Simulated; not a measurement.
Input and output of a self-consistent single point for Co (P-3m1, 2 atoms in the cell) (unnamed code)

Method of the run: LDA (PW92), default PAW files made with PBE (plane waves; the unnamed code).

This input was run:

Unnamed-code input:
```yaml
crystal:
  lattice:
    - [1.26127500, -2.18459200, 0.00000000]
    - [1.26127500, 2.18459200, 0.00000000]
    - [0.00000000, 0.00000000, 4.09035000]
  atoms:
    - { symbol: Co, position: [0.33333300, 0.66666700, 0.26222400], spin: 2.0 }
    - { symbol: Co, position: [0.66666700, 0.33333300, 0.75000000], spin: 2.0 }
basis:
  ecutwfc: 420.0
kpoints:
  mp_grid: { grid: [15, 15, 8] }
hamiltonian:
  xc: lda
  pseudopotentials: { kind: paw }
magnetization:
  spin_polarized: true
scf:
  occupations: { method: fermi_dirac, width: 0.1 }
output:
  forces: true
  eigenvalues: true
  stress: true
```

The program printed (abridged):

```
WARN the atoms were moved onto the symmetric positions of the space group found under crystal.symmetry.tolerance 1.0e-5 (fractional …
Pseudopotentials: kind: paw
Pseudopotential: Co, paw, valence charge 17
Crystal: 2 atoms, lattice volume = 22.541 Å³
Basis set: ecut = 420 eV, 451 PW (Γ)
Bands: 23, of which v1, the nominal top of the filled ones, is band 17 counted from 1 (16 counted from 0)
Symmetry: 12 space group operations
Space group: P-3m1 (ITA 164), of the structure as read, at distance tolerance 2.8e-5 Å
Magnetic group: BNS 164.85 (UNI 1315), of the structure as read, at distance tolerance 2.8e-5 Å
k-points: 192 of 1800
PAW frozen core: Co, regenerated for the run's functional, and the local potential with it
Initial density: superposition of atomic densities (chi_scale 0.1, normalization cell)
Starting moments: Σ|m| = 4 μB on 2 of 2 sites
Initial wavefunctions: pseudopotential atomic-orbital guess
Eigensolver: davidson
Functional: x = slater, c = lda
SCF iter   1: F=—  HF=-10124.919855 eV  |F-HF|=—  |Δ(HF+E_count)|=         —  Δρ=7.48e-2 (↑7.40e-2 ↓7.48e-2)  dr2=2.70e0  dr2_m=4.29e-2  M=3.365 μB ∫|m|=3.488 μB  β_m=0.30  ethr=3.10e-3  ⟨swp⟩=5.0  Hψ=32461  notcnv=0
Mixer restart at iter 1: flushing history
all-band conjugate gradients solve this SCF's bands
preconditioner: auto → none
SCF iter   2: F=—  HF=-10124.038995 eV  |F-HF|=—  |Δ(HF+E_count)|=   8.81e-1  Δρ=2.56e-2 (↑1.25e-2 ↓2.56e-2)  dr2=1.73e-1  dr2_m=3.23e-2  M=3.415 μB ∫|m|=3.569 μB  β_m=0.34  ethr=3.10e-3  ⟨swp⟩=2.4  Hψ=16899  notcnv=0  defer=34
SCF iter   3: F=—  HF=-10124.536189 eV  |F-HF|=—  |Δ(HF+E_count)|=   4.97e-1  Δρ=1.26e-2 (↑1.26e-2 ↓8.25e-3)  dr2=1.90e-2  dr2_m=1.16e-2  M=3.354 μB ∫|m|=3.537 μB  β_m=0.48  ethr=5.07e-4  ⟨swp⟩=2.2  Hψ=12370  notcnv=0  defer=34
SCF iter   4: F=—  HF=-10125.056396 eV  |F-HF|=—  |Δ(HF+E_count)|=   5.20e-1  Δρ=1.21e-2 (↑1.21e-2 ↓1.12e-2)  dr2=6.24e-2  dr2_m=3.33e-3  M=3.295 μB ∫|m|=3.502 μB  β_m=0.74  ethr=5.58e-5  ⟨swp⟩=2.3  Hψ=15823  notcnv=0  defer=34
SCF iter   5: F=—  HF=-10125.320142 eV  |F-HF|=—  |Δ(HF+E_count)|=   2.64e-1  Δρ=8.84e-3 (↑8.65e-3 ↓8.84e-3)  dr2=5.33e-2  dr2_m=3.65e-4  M=3.253 μB ∫|m|=3.477 μB  β_m=0.62  ethr=5.58e-5  ⟨swp⟩=2.1  Hψ=18554  notcnv=0  defer=34
SCF iter   6: F=—  HF=-10125.341674 eV  |F-HF|=—  |Δ(HF+E_count)|=   2.15e-2  Δρ=2.17e-3 (↑1.90e-3 ↓2.17e-3)  dr2=2.50e-3  dr2_m=7.86e-5  M=3.238 μB ∫|m|=3.465 μB  β_m=0.79  ethr=5.58e-5  ⟨swp⟩=2.1  Hψ=16140  notcnv=0  defer=36
SCF iter   7: F=—  HF=-10125.347983 eV  |F-HF|=—  |Δ(HF+E_count)|=   6.31e-3  Δρ=1.07e-3 (↑1.07e-3 ↓7.99e-4)  dr2=3.54e-4  dr2_m=5.10e-6  M=3.228 μB ∫|m|=3.459 μB  β_m=0.86  ethr=7.35e-6  ⟨swp⟩=2.0  Hψ=16718  notcnv=0  defer=36
SCF iter   8: F=—  HF=-10125.347909 eV  |F-HF|=—  |Δ(HF+E_count)|=   7.44e-5  Δρ=2.69e-4 (↑2.69e-4 ↓8.14e-5)  dr2=1.26e-5  dr2_m=2.14e-6  M=3.228 μB ∫|m|=3.459 μB  β_m=0.93  ethr=1.04e-6  ⟨swp⟩=1.5  Hψ=11181  notcnv=0  defer=36
SCF iter   9: F=—  HF=-10125.347906 eV  |F-HF|=—  |Δ(HF+E_count)|=   2.96e-6  Δρ=6.64e-5 (↑6.64e-5 ↓3.34e-5)  dr2=1.68e-7  dr2_m=5.02e-7  M=3.228 μB ∫|m|=3.458 μB  β_m=0.96  ethr=3.70e-8  ⟨swp⟩=2.2  Hψ=15145  notcnv=0  defer=36
SCF iter  10: F=—  HF=-10125.347906 eV  |F-HF|=—  |Δ(HF+E_count)|=   2.04e-8  Δρ=2.05e-5 (↑2.05e-5 ↓7.00e-6)  dr2=6.18e-8  dr2_m=1.61e-8  M=3.228 μB ∫|m|=3.458 μB  β_m=0.91  ethr=4.94e-10  ⟨swp⟩=2.1  Hψ=11709  notcnv=0  defer=36
SCF iter  11: F=-10125.347906 eV  HF=-10125.347906 eV  |F-HF|=3.13e-8  |Δ(HF+E_count)|=   7.71e-9  Δρ=9.24e-6 (↑7.22e-6 ↓9.24e-6)  dr2=3.53e-8  dr2_m=2.87e-10  M=3.227 μB ∫|m|=3.458 μB  ethr=1.82e-10  ⟨swp⟩=2.5  Hψ=26429  notcnv=0
SCF 1 converged in 11 iterations: F = -10125.347906 eV  dr2 = 3.53e-8
SCF converged after 11 iterations
Magnetization: 3.2275 μB (18.6137 up, 15.3863 down)
Absolute magnetization: 3.4589 μB (∫|ρ↑−ρ↓|, with the PAW one-centre terms)
Spin contamination: 0.0412 ħ² per cell (⟨S²⟩ above its minimum at these occupations)
Per-site moments (μB) at R_I (Å): [(1.6677862732760156, 1.018950760870707), (1.6677862732760154, 1.018950760870707)]
Free energy (F): -10125.347906 eV
Harris-Foulkes:  -10125.347906 eV  (|F-HF|=3.13e-8)
Internal energy: -10125.284465 eV  (E = F + TS)
E sigma→0 (E₀):  -10125.316185 eV
Entropy (-TS):   -0.063441 eV (-31.720 meV/atom)
Fermi energy:    17.401560 eV
--- Per-component energies (eV) ---
  E_band       = -520.713085
  E_kinetic    = 905.246405
  E_local      = -5787.170377  (includes V_loc(G=0)·N_el)
  E_nonlocal   = 918.678306
  E_hartree    = 2413.465788
  E_xc         = -314.098658
  E_vxc        = -407.746431  (∫ρ·V_xc dr)
  E_paw        = -2904.177295  (= ΣΔE_a)
  E_vpaw       = -976.671241  (= ΣTr[D̂ρ^β])
  E_aug_tail   = 0.000064  (compensation charges beyond the density's cutoff)
  E_ewald      = -5358.065199
  E_core_change = 0.836501  (= ΣΔE_core)
  E_smearing   = -0.063441  (= −TS)
  E_closure    = 0.000000  (closes the sum)
  Σ components = -10125.347906   (vs F -10125.347906, Δ=0.00e0)
--- Forces (eV/Å), atoms counted from 1 ---
  atom   1  Co     0.00000000    -0.00000000    -0.20168580
  atom   2  Co    -0.00000000     0.00000000     0.20168580
  max |Σ_I F_I| component: 2.31e-18 eV/Å
--- Stress (GPa, compression-positive) ---
      -23.552440      -0.000000       0.000000
        0.000000     -23.552440      -0.000000
        0.000000      -0.000000     -23.976445
  P = ⅓ Tr σ = -23.6938 GPa (-236.938 kbar)
  The stress holds the Pulay correction. Without it, at fixed plane waves, as pw.x and ABINIT print it: P = -23.9857 GPa
--- Band table (eV; the first three rows and the last of 384) ---
  k-point 0 ↑: bands = ["-77.7522", "-77.7016", "-41.5364", "-41.2822", "-41.2822", "-41.2388", "-41.2384", "-41.2384", "8.5767", "12.4128", "14.9013", "14.9341", "14.9341", "15.2260", "15.2260", "15.5933", "15.5933", "16.6497", "16.6497", [...]
  k-point 1 ↑: bands = ["-77.7503", "-77.7034", "-41.5255", "-41.2806", "-41.2806", "-41.2500", "-41.2400", "-41.2400", "8.7295", "12.3712", "14.8612", "14.8954", "14.8954", "15.1881", "15.1881", "15.6827", "15.6827", "16.6280", "16.6412", [...]
  k-point 2 ↑: bands = ["-77.7451", "-77.7086", "-41.4946", "-41.2817", "-41.2761", "-41.2761", "-41.2444", "-41.2444", "9.1774", "12.1699", "14.7503", "14.8382", "14.8382", "15.0891", "15.0891", "15.5687", "15.8878", "15.8878", "16.6027", [...]
  k-point 191 ↓: bands = ["-75.7311", "-75.7311", "-39.5852", "-39.5852", "-39.5284", "-39.5090", "-39.3893", "-39.3893", "14.8577", "14.9852", "14.9852", "15.0827", "15.7752", "15.7752", "17.1128", "17.3308", "18.4317", "18.4317", "23.5809", [...]
```

The run converged in 11 iterations.

The starting cell has typed, rounded lattice constants, without a prior relaxation at this level. Its lattice was rescaled by up to half a per cent. One atom was moved a little off its site on purpose. The magnetic order is the one reached from the typed start; others were not searched systematically. With a pressure of about -24 GPa the cell is away from its equilibrium volume at this level. The unnamed code's pressure includes its estimate of the finite-basis (Pulay) stress.
